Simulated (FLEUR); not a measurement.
Worked example: self-consistent single point of H4BrN (P-43m, 6 atoms in the cell) in FLEUR.

Method of the run: PBEsol, all-electron FLAPW (FLEUR), scalar-relativistic valence with spin-orbit coupling in second variation run with FLEUR.

```xyz
6
Lattice="4.0001 0.0000 0.0000 0.0000 4.0001 0.0000 0.0000 0.0000 4.0001" Properties=species:S:1:pos:R:3 pbc="T T T"
H      0.5969     0.5969     3.4032
H      0.5969     3.4032     0.5969
H      3.4032     3.4032     3.4032
H      3.4032     0.5969     0.5969
Br     2.0000     2.0000     2.0000
N      0.0000     0.0000     0.0000
```

Reference input (self-consistent single point, DFT, PBEsol, all-electron FLAPW (FLEUR), scalar-relativistic valence): Kmax = 4.8 1/bohr; GmaxXC = 14.4 1/bohr; xcFunctional = PBEs; jspins = 1; l_soc = F; mode = hist; fermiSmearingEnergy = 0.0001 Htr; mesh (inpgen div1-3) = 4 4 4; inpgen gamma flag = true; Gmax = 14.4 1/bohr; numbands = 0; maxIterBroyd = 40. This run's input differs from it in these lines:

```diff
@@ -20,2 +20,3 @@
 &kpt div1=4 div2=4 div3=4 gamma=t /
+&soc 0.0 0.0 /
 &end /
@@ -33,5 +34,5 @@
       <magnetism jspins="1"/>
-      <soc l_soc="F" theta="0.0" phi="0.0" spav="F"/>
+      <soc l_soc="T" theta="0.0" phi="0.0" spav="F"/>
       <expertModes spex="0" secvar="F"/>
-      <geometryOptimization l_f="T" forcealpha="1.0" forcemix="BFGS" epsdisp="0.00001" epsforce="0.00001"/>
+      <geometryOptimization l_f="F" forcealpha="1.0" forcemix="BFGS" epsdisp="0.00001" epsforce="0.00001"/>
       <ldaU l_linMix="F" mixParam="0.05" spinf="1.0"/>
```

Output (repeated stretches shortened):

```
 Iteration:     1   Distance:      16.15092052 me/bohr^3
 Iteration:     2   Distance:      14.84238489 me/bohr^3
 Iteration:     3   Distance:       7.50401684 me/bohr^3
 Iteration:     4   Distance:       3.06184589 me/bohr^3
 Iteration:     5   Distance:       1.05903362 me/bohr^3
   [... 17 lines left out ...]
 Iteration:    23   Distance:       0.00001942 me/bohr^3
 Iteration:    24   Distance:       0.00001030 me/bohr^3
 Iteration:    25   Distance:       0.00005889 me/bohr^3
 Iteration:    26   Distance:       0.00000991 me/bohr^3
 Run finished successfully
 Stop message:
   all done

[file out, last iteration]
             iter=     26
[...]
          total density-effective poten   -4.2684205084E+03
          total charge density-energy d   -9.8604233668E+01
 Updated energy parameters for spin:           1
[...]
 fermi energy and band-weighting factors:

[...]
FERMIE:
          first approx. to ef    (T=0)  :   0.097078 htr   (energy of the highest occ. eigenvalue)
          number of occ. states  (T=0)  :        352
          first approx. to seigv (T=0)  :  -5.218272 htr
          sum of weights of occ. states :  16.000000
          sum of semicore charge        :   0.000000 e
FERHIS:  Fermi-Energy by histogram:
          bandgap                     :   0.147027 htr
   [... lines left out ...]
          charge neutrality (T=0)     :   0.000000    (zero if the highest occ. eigenvalue is "entirely" occupied)
 Direct bandgap for spin            1 :   0.14702662594539134       Htr
 ---->    free energy=                     -2661.8648519044 htr
   [... lines left out ...]
 TOTAL FORCE FOR ATOM TYPE=  3  X=  0.000   Y=  0.000   Z=  0.000
                       FX_TOT= 0.000000 FY_TOT= 0.000000 FZ_TOT= 0.000000
No new postions, force convergence required= 0.00001; max force distance= 0.00000
---->    distance of charge densities for spin  1                 it=   26:     0.000010 me/bohr**3
GENERALIZED ANDERSON MIXING: alpha=   0.05000 History-length=25
     ******* it= 26  is completed********
```

The run converged in 26 iterations. Forces were switched off (l_f = F), so the zeros printed for them don't show a relaxed structure: the reference run prints forces of up to 0.50 eV/Å on the H atoms at this geometry, though forces are only rough at this Gmax of three times Kmax. Against the reference run the gap on the mesh goes from 4.090 to 4.001 eV.

The starting cell comes from a database of computed structures (which also holds hypothetical and non-ambient phases and stackings), without a prior relaxation at this level. Values depend on the basis (sphere radii, cutoffs, local orbitals), which need not be converged.

Cost on one core of a shared machine: roughly 6 min.
